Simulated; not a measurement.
```
CELL_PARAMETERS angstrom
      3.86904     0.00000     0.00000
      0.00000     5.46735     0.00000
      0.00000     0.00000    34.78681
ATOMIC_POSITIONS crystal
  Si 0.00000 0.00147 0.00139
  Si 0.50000 0.24798 0.99999
  Si 0.50000 0.48359 0.05663
  Si 0.00000 0.73271 0.05507
  Si 0.00000 0.98539 0.11081
  Si 0.50000 0.23512 0.11203
  Si 0.50000 0.48510 0.16745
  Si 0.00000 0.73505 0.16661
  Si 0.00000 0.98519 0.22234
  Si 0.50000 0.23500 0.22291
  Si 0.50000 0.48516 0.27841
  Si 0.00000 0.73502 0.27800
  Si 0.00000 0.98510 0.33364
  Si 0.50000 0.23504 0.33397
  Si 0.50000 0.48510 0.38958
  Si 0.00000 0.73504 0.38925
  Si 0.00000 0.98516 0.44481
  Si 0.50000 0.23502 0.44522
  Si 0.50000 0.48519 0.50088
  Si 0.00000 0.73500 0.50031
  Si 0.00000 0.98510 0.55578
  Si 0.50000 0.23505 0.55661
  Si 0.50000 0.48539 0.61241
  Si 0.00000 0.73512 0.61119
  Si 0.00000 0.98359 0.66659
  Si 0.50000 0.23271 0.66815
  Si 0.50000 0.50147 0.72184
  Si 0.00000 0.74798 0.72323
  Zn 0.00000 0.02314 0.77604
  S  0.50000 0.29515 0.77806
  Zn 0.50000 0.55975 0.83336
  S  0.00000 0.80504 0.83534
  Zn 0.00000 0.05975 0.88986
  S  0.50000 0.30504 0.88788
  Zn 0.50000 0.52314 0.94718
  S  0.00000 0.79515 0.94516
```

Methods: PBE (plane waves to 420 eV, PAW); HSE06 (plane waves to 420 eV, PAW). Geometries and values that name no level are of the first. Scalar-relativistic, without spin–orbit coupling; PBE gaps are too small against experiment. Its k-point mesh 6×5×1, Fermi–Dirac width 0.01 eV. HSE06 ran on meshes of its own (5×4×5); its edges and gaps are taken over the mesh and over extra points off it, mostly where PBE has its edges.

This cell holds two materials in layers. Name them, and give its gap and band alignment.

A (110) superlattice of 14 layers of Si and 4 of ZnS (both in the zinc blende type), in-plane lattice that of Si; the cell holds Si28Zn4S4. Offsets are the edge of ZnS less that of Si.
- strain of bulk ZnS held on this lattice, in plane and along the normal = +0.52 and +0.44 %, then -0.33 %
- PBE gap of the superlattice over the mesh and listed points off it = 0.75 eV
- valence offset, ZnS less Si (PBE) = -1.35 eV
- conduction offset, ZnS less Si (PBE) = +0.01 eV
- valence offset, ZnS less Si (HSE06 edges on the PBE line-up) = -1.74 eV
- conduction offset, ZnS less Si (HSE06 edges on the PBE line-up) = +0.27 eV
- alignment (HSE06 edges on the PBE line-up) = type I (straddling)
